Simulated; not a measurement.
The reference is C in the diamond structure (space group Fd-3m, No. 227; a = 3.532 Å). Axes: x, y, z lie along the cube axes.

All numbers come from plane-wave PAW DFT at the LDA level (unnamed code 420 eV), spin-orbit coupling left out.

Base values:

```
Quantity                             Value
---------------------  -------------------
Band gap                           4.17 eV
Smallest direct gap                5.62 eV
Valence-band top at Γ  0.00, 0.00, 0.00 eV
```

The change: a pure shear with ε_xy = ε_yx = 0.0057, atoms relaxed at fixed cell.

Task: Predict the new band gap.

Result: The band gap decreases by 0.04 eV, from 4.17 eV to 4.13 eV.

Task: What does the calculation give for the smallest direct gap after the change?

Result: The smallest direct gap decreases by 0.185 eV to 5.44 eV.

Task: What does the calculation give for the valence-band top at Γ after the change?

Result: The valence-band top at Γ (three highest levels, from the VBM) becomes 0.00, -0.02, -0.05 eV (base: 0.00, 0.00, 0.00 eV).

The cells carry an imposed strain or load. Gaps are Kohn–Sham eigenvalue differences; semilocal functionals usually give less than the measured gap. Whether these cells are dynamically stable was not tested.
